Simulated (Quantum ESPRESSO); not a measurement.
## Variants of one calculation on MgF₂ (P4_2/mnm, 6 atoms in the cell)

```xyz
6
Lattice="4.7126 0.0000 0.0000 0.0000 4.7126 0.0000 0.0000 0.0000 3.1121" Properties=species:S:1:pos:R:3 pbc="T T T"
Mg     2.3563     2.3563     1.5560
Mg     0.0000     0.0000     0.0000
F      3.2850     3.2850     0.0000
F      1.4275     1.4275     0.0000
F      3.7838     0.9288     1.5560
F      0.9288     3.7838     1.5560
```

Base run A: PBE, SSSP 1.1.2 efficiency (PBE) pseudopotentials run with Quantum ESPRESSO, self-consistent single point.

Its settings: ecutwfc = 40 Ry; ecutrho = 320 Ry; occupations = smearing; smearing = gaussian; degauss = 0.0036749 Ry; potentials = {Mg: Mg.pbe-n-kjpaw_psl.0.3.0.UPF, F: f_pbe_v1.4.uspp.F.UPF}; K_POINTS = automatic 7 7 11 0 0 0; conv_thr = 1e-10 Ry.

The starting cell comes from a database of computed structures (which also holds hypothetical and non-ambient phases and stackings), without a prior relaxation at this level. Its lattice was rescaled by a random factor within 2.5 % of one.

ΔF is the free energy per atom less that of run A. A dash stands where there is no value to compare (another energy zero or no entropy term, no result, no spin, no clean gap, or a mesh too coarse for one). Total energies depend on the potentials, the functional and any Hubbard or dispersion term, so they are compared only between runs that share all of them.

Run A gave: pressure (GPa) -2.07; largest force (eV/Å) 0.066; gap on the mesh (eV) 6.713; k-points 60; valence electrons 32.

Runs:
- B: lattice scaled by 0.985; ecutwfc: 40 Ry → 24 Ry; ecutrho: 320 Ry → 192 Ry
- C: K_POINTS: automatic 7 7 11 0 0 0 → automatic 4 4 6 0 0 0
- D: ecutwfc: 40 Ry → 16 Ry; ecutrho: 320 Ry → 128 Ry
- E: nbnd: default → 17
- F: ecutwfc: 40 Ry → 110 Ry; ecutrho: 320 Ry → 660 Ry; pseudopotentials: {Mg: Mg.pbe-n-kjpaw_psl.0.3.0.UPF, F: f_pbe_v1.4.uspp.F.UPF} → {Mg: Mg.pbe-spn-kjpaw_psl.1.0.0.UPF, F: F.pbe-n-kjpaw_psl.1.0.0.UPF}
- G: mixing_beta: default → 0.3
- H: input_dft: default → vdw-df2-b86r [rev-vdW-DF2]

**Question.** What does run H change against A?

**Answer.** The pressure goes from -2.07 to -3.32 GPa, the largest force goes from 0.066 to 0.050 eV/Å and the gap on the mesh goes from 6.713 to 6.667 eV.

**Question.** What does run D change against A?

**Answer.** The free energy rises by 8.43 eV/atom, the pressure goes from -2.07 to -333.4 GPa, the largest force goes from 0.066 to 0.173 eV/Å and the gap on the mesh goes from 6.713 to 6.366 eV.

**Question.** What does run F change against A?

**Answer.** The pressure goes from -2.07 to -1.22 GPa, the largest force goes from 0.066 to 0.057 eV/Å and the gap on the mesh goes from 6.713 to 6.727 eV.

```csv
run,ΔF (meV/atom),pressure (GPa),largest force (eV/Å),gap on the mesh (eV),k-points,valence electrons
A,0.00,-2.07,0.066,6.713,60,32
B,964.1,-62.40,0.083,6.989,60,32
C,0.01,-2.07,0.066,6.713,24,32
D,8430.9,-333.37,0.173,6.366,60,32
E,0.00,-2.07,0.066,6.713,60,32
F,–,-1.22,0.057,6.727,60,48
G,0.00,-2.07,0.066,6.713,60,32
H,–,-3.32,0.050,6.667,60,32
```
